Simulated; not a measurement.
Take Cr2FeS4 (space group C2/m, No. 12; in a low-moment state with about 0.8 μB on Fe and almost none on Cr; a cell from a computed database, its experimental status unchecked) as the base.

```
Cr2FeS4
1.0
    5.80892    -1.52587     0.00000
    5.80892     1.52587     0.00000
   -2.36302     0.00000     5.12294
Cr Fe S
2 1 4
Direct
  0.73841   0.73841   0.68353
  0.26159   0.26159   0.31647
  0.00000   0.00000   0.00000
  0.63965   0.63965   0.97822
  0.36035   0.36035   0.02178
  0.89855   0.89855   0.56502
  0.10145   0.10145   0.43498
```

Cartesian axes are those of the cell as printed.

All numbers come from PBEsol/PAW, no spin-orbit coupling.

Strains are applied to the cell and any free atomic positions relax; under stress the whole cell relaxes.

One change was made to it. Results:

| quantity | base | after |
|---|---|---|
| energy relative to the base (free energy F) | 0 meV/atom | +32 meV/atom |
| band gap | zero | zero |

Task: Name the change that was made.
A. strain tensor (xx, yy, zz, yz, xz, xy) = (−2.68, −3.02, +1.06, −1.60, −1.88, −0.06) %
B. uniaxial stress, 8 GPa compression along z
C. uniaxial strain ε_zz = +0.31 %

Result: A, strain tensor (xx, yy, zz, yz, xz, xy) = (−2.68, −3.02, +1.06, −1.60, −1.88, −0.06) %. For comparison, the energy relative to the base in the other runs: uniaxial strain ε_zz = +0.31 % gives +0.1 meV/atom; uniaxial stress, 8 GPa compression along z gives +9.1 meV/atom.

The magnetic state is the one reached from the starting moments; the real material's order can differ, and small cells can't hold many antiferromagnetic ones. Without a gap, meshes like the base's 12×12×7 leave anisotropic stresses uncertain by several tenths of a GPa, and small strain energies with them. Stability under load was not tested beyond the relaxation. The base was started with 4 μB on each Cr and Fe atom and fell to the low-moment state; under 8 GPa along z the moments vanished altogether. States with large moments on Cr and Fe, and the larger cells that go with them, may lie lower, so the energies hold for this compact low-moment state only.
